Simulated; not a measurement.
A computed series for InSe: element substitutions

The reference is InSe in the beta-GaS type structure (space group P6_3/mmc, No. 194; a = 3.9529 Å, c = 16.3089 Å).

Each row replaces one element on all its sites; cell and atoms are relaxed.

Calculations: plane-wave PAW DFT at the PBEsol-D3(BJ) level (unnamed code 420 eV), no spin-orbit coupling.

Notes on the quantities. band gap: taken at Γ for InSe and CdSe. Their highest valence band curves upward in the plane there, so the true maximum lies slightly off Γ and the gap may be slightly smaller.

| variant | c/a ratio | band gap | shortest interatomic distance |
|---|---|---|---|
| base | 4.126 | 0.43 eV | 2.623 Å |
| In → Cd | 3.259 | 0.50 eV | 2.610 Å |
| In → Sb | 5.234 | zero | 2.733 Å |
| Se → W | 6.148 | zero | 2.536 Å |

Swap products start from the parent's structure and symmetry; they can be hypothetical, and stability was not tested. All runs were without spin polarisation. CdSe, SbSe and InW changed shape or symmetry markedly on relaxing and may have left the parent's structure type. The D3 term's C6 switches between coordination references near this geometry, which can add small steps to energies.
